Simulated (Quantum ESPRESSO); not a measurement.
The steps of a band-structure calculation for CdIn2O4 (Fd-3m, 14 atoms in the cell) with Quantum ESPRESSO.

Level of theory: PBEsol, GBRV 1.5 ultrasoft (PBESOL) pseudopotentials (plane waves; Quantum ESPRESSO).

Step 1 (scf):

```fortran
&CONTROL
 calculation = 'scf'
 prefix = 'run'
 outdir = './out'
 pseudo_dir = './'
 tprnfor = .true.
 tstress = .true.
/
&SYSTEM
 ibrav = 0
 nat = 14
 ntyp = 3
 ecutwfc = 40
 ecutrho = 200
 occupations = 'smearing'
 smearing = 'gauss'
 degauss = 0.000734986
 nbnd = 68
/
&ELECTRONS
 conv_thr = 1.0d-10
/
ATOMIC_SPECIES
Cd   112.4140  cd_pbesol_v1.uspp.F.UPF
In   114.8180  in_pbesol_v1.4.uspp.F.UPF
O     15.9990  o_pbesol_v1.2.uspp.F.UPF
ATOMIC_POSITIONS {crystal}
Cd    0.2500000000    0.2500000000    0.2500000000
Cd    0.0000000000    0.0000000000    0.0000000000
In    0.1250000000    0.6250000000    0.6250000000
In    0.6250000000    0.6250000000    0.1250000000
In    0.6250000000    0.1250000000    0.6250000000
In    0.6250000000    0.6250000000    0.6250000000
O     0.8617500000    0.8617500000    0.8617500000
O     0.8352500000    0.3882500000    0.3882500000
O     0.8617500000    0.8617500000    0.4147500000
O     0.3882500000    0.8352500000    0.3882500000
O     0.4147500000    0.8617500000    0.8617500000
O     0.3882500000    0.3882500000    0.3882500000
O     0.8617500000    0.4147500000    0.8617500000
O     0.3882500000    0.3882500000    0.8352500000
K_POINTS {automatic}
3 3 3  1 1 1
CELL_PARAMETERS {angstrom}
   0.0000000000     4.6110200000     4.6110200000
   4.6110200000     0.0000000000     4.6110200000
   4.6110200000     4.6110200000     0.0000000000
```

Step 2 (bands):

```fortran
&CONTROL
 calculation = 'bands'
 prefix = 'run'
 outdir = './out'
 pseudo_dir = './'
 verbosity = 'high'
/
&SYSTEM
 ibrav = 0
 nat = 14
 ntyp = 3
 ecutwfc = 40
 ecutrho = 200
 occupations = 'smearing'
 smearing = 'gauss'
 degauss = 0.000734986
 nbnd = 75
/
&ELECTRONS
 conv_thr = 1.0d-10
 startingwfc = 'random'
 diago_thr_init = 1.0d-6
 diagonalization = 'cg'
/
ATOMIC_SPECIES
Cd   112.4140  cd_pbesol_v1.uspp.F.UPF
In   114.8180  in_pbesol_v1.4.uspp.F.UPF
O     15.9990  o_pbesol_v1.2.uspp.F.UPF
ATOMIC_POSITIONS {crystal}
Cd    0.2500000000    0.2500000000    0.2500000000
Cd    0.0000000000    0.0000000000    0.0000000000
In    0.1250000000    0.6250000000    0.6250000000
In    0.6250000000    0.6250000000    0.1250000000
In    0.6250000000    0.1250000000    0.6250000000
In    0.6250000000    0.6250000000    0.6250000000
O     0.8617500000    0.8617500000    0.8617500000
O     0.8352500000    0.3882500000    0.3882500000
O     0.8617500000    0.8617500000    0.4147500000
O     0.3882500000    0.8352500000    0.3882500000
O     0.4147500000    0.8617500000    0.8617500000
O     0.3882500000    0.3882500000    0.3882500000
O     0.8617500000    0.4147500000    0.8617500000
O     0.3882500000    0.3882500000    0.8352500000
K_POINTS {crystal_b}
12
  0.00000000   0.00000000   0.00000000   7  ! G
  0.50000000   0.00000000   0.50000000   3  ! X
  0.50000000   0.25000000   0.75000000   2  ! W
  0.37500000   0.37500000   0.75000000   7  ! K
  0.00000000   0.00000000   0.00000000   6  ! G
  0.50000000   0.50000000   0.50000000   4  ! L
  0.62500000   0.25000000   0.62500000   2  ! U
  0.50000000   0.25000000   0.75000000   5  ! W
  0.50000000   0.50000000   0.50000000   4  ! L
  0.37500000   0.37500000   0.75000000   1  ! K
  0.62500000   0.25000000   0.62500000   2  ! U
  0.50000000   0.00000000   0.50000000   1  ! X
CELL_PARAMETERS {angstrom}
   0.0000000000     4.6110200000     4.6110200000
   4.6110200000     0.0000000000     4.6110200000
   4.6110200000     4.6110200000     0.0000000000
```

Step 3 (bands.x):

```fortran
&BANDS
 prefix = 'run'
 outdir = './out'
 filband = 'bands.dat'
 lsym = .false.
/
```

Output of bands (abridged):

```
     Atomic positions and unit cell read from directory:
     ./out/run.save/

     Message from routine setup:
     using ibrav=0 with symmetry is DISCOURAGED, use correct ibrav instead
     G-vector sticks info
     --------------------
     sticks:   dense  smooth     PW     G-vecs:    dense   smooth      PW
     Sum        2083    1663    475                62871    45143    6855

     bravais-lattice index     =            0
   [... lines left out ...]
     unit-cell volume          =    1323.1760 (a.u.)^3
   [... lines left out ...]
    -3.9512  -3.2733  -3.2733  -3.2733   1.6276   1.6276   1.7679   1.7679
     1.7680   1.8046   1.8046   1.8046   1.9427   1.9428   2.8653   2.8677
     2.8677   2.8677   3.0189   4.2967   4.2966   5.6040   5.6039   5.6040
     5.9361   5.9361   5.9361   7.1990   7.1990   7.1990   7.4493   7.4494
     7.4497   7.5428   7.5431   7.5431   7.5847   7.5848   8.5684  12.5338
    13.2346  13.2346  13.2346  13.6852  13.6852  13.6852  14.5509  16.0854
    16.0854  16.0854  17.9178

          k = 0.0000 0.1010 0.0000 (  5693 PWs)   bands (ev):

    -9.6377  -9.0170  -9.0160  -9.0147  -8.7523  -8.5035  -8.5012  -8.5012
    -4.6063  -4.5866  -4.5827  -4.3544  -4.3509  -4.3507  -4.3381  -4.3299
    -4.3299  -4.2040  -4.1987  -4.0882  -4.0821  -4.0821  -3.9593  -3.9533
    -3.9533  -3.2911  -3.2821  -3.2821   1.6221   1.6346   1.7400   1.7400
     1.7484   1.7760   1.8200   1.8201   1.9395   1.9405   2.8922   2.8990
     2.8990   2.9067   3.0986   4.3127   4.3174   5.5754   5.5993   5.5995
     5.9123   5.9379   5.9379   7.0205   7.1794   7.1794   7.3733   7.4461
     7.4462   7.5140   7.5141   7.5373   7.5431   7.5839   8.7742  12.5807
    13.2508  13.2951  13.2951  13.6684  13.7211  13.7211  14.6396  16.0819
    16.0983  16.0983  17.9185

   [... 42 blocks of this kind left out ...]
```

Output of bands.x (abridged):

```
     Reading xml data from directory:

     ./out/run.save/

     G-vector sticks info
     --------------------
     sticks:   dense  smooth     PW     G-vecs:    dense   smooth      PW
     Sum        2083    1663    475                62871    45143    6855

     negative rho (up, down):  4.659E-02 0.000E+00
     Reading collected, re-writing distributed wavefunctions
     high-symmetry point:  0.0000 0.0000 0.0000   x coordinate   0.0000
     high-symmetry point:  0.0000 0.7071 0.0000   x coordinate   0.7071
     high-symmetry point:  0.3536 0.7071 0.0000   x coordinate   1.0607
     high-symmetry point:  0.5303 0.5303 0.0000   x coordinate   1.3107
     high-symmetry point:  0.0000 0.0000 0.0000   x coordinate   2.0607
     high-symmetry point:  0.3536 0.3536 0.3536   x coordinate   2.6730
     high-symmetry point:  0.1768 0.7071 0.1768   x coordinate   3.1060
     high-symmetry point:  0.3536 0.7071 0.0000   x coordinate   3.3560
     high-symmetry point:  0.3536 0.3536 0.3536   x coordinate   3.8560
     high-symmetry point:  0.5303 0.5303 0.0000   x coordinate   4.2891
     high-symmetry point:  0.1768 0.7071 0.1768   x coordinate   4.7221
     high-symmetry point:  0.0000 0.7071 0.0000   x coordinate   4.9721

     Plottable bands (eV) written to file bands.dat.gnu
     Bands written to file bands.dat

   JOB DONE.
```

The gap along the path is 0.93 eV.

The starting cell comes from a database of computed structures (which also holds hypothetical and non-ambient phases and stackings), without a prior relaxation at this level.
